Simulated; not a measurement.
Terminations of the (111) surface of germanium, measured from the surface 'H on every dangling bond'. Atoms come from or go to: B: alpha boron, Br: ½ Br2(g), C: graphite, Cl: ½ Cl2(g), Ge: germanium, H: ½ H2(g), I: ½ I2(g), N: ½ N2(g), P: black phosphorus, Si: silicon. ΔE is the energy of forming the row's surface from that one (negative: more stable at these reservoirs); the vacuum level's shift is aligned on the shared bottom. No zero-point or thermal terms. These are constructed structures in small cells; real faces may alloy, dewet or reconstruct in larger ones, and not all known structures of the face are among them. Slabs of eight atomic layers (caps not counted), Fermi-Dirac smearing of 0.025 eV. Bottom of the slabs: built like the top, H on every dangling bond, free. Relaxed from the named starts with such symmetry as they have, on meshes of like density; energies extrapolated to zero smearing; spin only where a row says so; no spin-orbit coupling, no U. Brackets mark spin-polarised runs, whose order is one that fits the cell. A dash marks a value that is undefined for that row (no clear gap, or no work function of a gapped slab) or was not read reliably on its mesh.

Level of theory: PBE (plane waves to 420 eV, PAW).

| surface | atoms added per 1x1 | ΔE per 1x1 (eV) | shift of the vacuum level (eV) | work function (eV) |
|---|---|---|---|---|
| NH2 on every dangling bond | +1 H, +1 N | -0.72 | -0.31 | – |
| Si on all atoms bonded under the surface atoms, H on every dangling bond | -1 Ge, +1 Si | ___ | -0.02 | – |
| B on one of 1 atoms under the surface, Cl on every dangling bond [spin start, no net moment] | +1 B, +1 Cl, -1 Ge, -1 H | ___ | 2.20 | 6.87 |
| Si on all surface atoms, no caps [spin, 0.7 μB a cell] | -1 Ge, -1 H, +1 Si | ___ | 0.13 | 4.46 |
| C on one of 1 surface atoms, Cl on every dangling bond | +1 C, +1 Cl, -1 Ge, -1 H | 2.33 | 0.71 | 5.16 |
| Cl on every dangling bond | +1 Cl, -1 H | -1.39 | 1.67 | – |
| Br on every dangling bond | +1 Br, -1 H | -1.10 | 1.22 | – |
| P on one of 1 surface atoms, no caps | -1 Ge, -1 H, +1 P | 0.22 | 0.94 | 5.46 |
| I on every dangling bond | -1 H, +1 I | -0.65 | 0.59 | 4.82 |
| Si on one of 1 atoms of the third shell, no caps [spin, 0.7 μB a cell] | -1 Ge, -1 H, +1 Si | 0.83 | 0.04 | 4.42 |

Question: Some entries are withheld; supply them.

Answer: 
- Si on all atoms bonded under the surface atoms, H on every dangling bond, ΔE per 1x1 (eV): 0.06
- B on one of 1 atoms under the surface, Cl on every dangling bond [spin start, no net moment], ΔE per 1x1 (eV): 0.60
- Si on all surface atoms, no caps [spin, 0.7 μB a cell], ΔE per 1x1 (eV): 1.01
